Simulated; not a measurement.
**CuCl: H interstitial (started 2.19 Å from the nearest host atom), symmetric start**

The parent structure is a 16-atom supercell of CuCl in the zinc blende structure (space group F-43m, No. 216; a = 5.3574 Å) at its relaxed geometry.

Now apply this change: one H atom is added in an open site, starting 2.19 Å from the nearest host atom, atoms relaxed at fixed cell.

Method: r2SCAN, no SOC. k-mesh 4×4×4 (Γ-centred); smearing 0.01 eV (Fermi–Dirac).

```json
[
 {"quantity": "pressure", "base": "0.0 GPa", "changed": "1.4 GPa", "shift": "+1.4 GPa"},
 {"quantity": "largest displacement of a host atom from its site in the perfect cell", "base": "–", "changed": "0.62 Å", "shift": "–"},
 {"quantity": "final site of the added atom", "base": "–", "changed": "3 Cu at 1.67 Å", "shift": "–"}
]
```

Final structure:

```yaml
crystal:
  lattice:
    - [0.00000, 5.35742, 5.35742]
    - [5.35742, 0.00000, 5.35742]
    - [5.35742, 5.35742, 0.00000]
  atoms:
    - { symbol: Cl, position: [0.16503, 0.10018, 0.10018] }
    - { symbol: Cl, position: [0.16503, 0.10018, 0.63460] }
    - { symbol: Cl, position: [0.16503, 0.63460, 0.10018] }
    - { symbol: Cl, position: [0.07322, 0.64226, 0.64226] }
    - { symbol: Cl, position: [0.63108, 0.12297, 0.12297] }
    - { symbol: Cl, position: [0.62144, 0.14204, 0.61826] }
    - { symbol: Cl, position: [0.62144, 0.61826, 0.14204] }
    - { symbol: Cl, position: [0.62144, 0.61826, 0.61826] }
    - { symbol: Cu, position: [0.99267, 0.00244, 0.00244] }
    - { symbol: Cu, position: [0.98942, 0.09121, 0.45968] }
    - { symbol: Cu, position: [0.98942, 0.45968, 0.09121] }
    - { symbol: Cu, position: [0.98942, 0.45968, 0.45968] }
    - { symbol: Cu, position: [0.54265, 0.98052, 0.98052] }
    - { symbol: Cu, position: [0.54265, 0.98052, 0.49632] }
    - { symbol: Cu, position: [0.54265, 0.49632, 0.98052] }
    - { symbol: Cu, position: [0.42847, 0.52384, 0.52384] }
    - { symbol: H, position: [0.91895, 0.36035, 0.36035] }
```

The cell is small, so the values are those of an ordered compound at a high defect concentration; dilute-limit values will differ. A case with no gap was solved on a k-mesh chosen for an insulator, which is coarse for it. The defect started on the symmetric site and kept its symmetry, so it may sit on a saddle. No Hubbard U is applied and the magnetic state is the run's own (Cu8HCl8 magnetic); small cells can't hold the antiferromagnetic order that many such compounds have, so gaps and moments can be off. Spin-polarised in the final run: H interstitial (started 2.19 Å from the nearest host atom); the other runs are not. The defect cell is spin-polarised and ends with 1.0 μB.
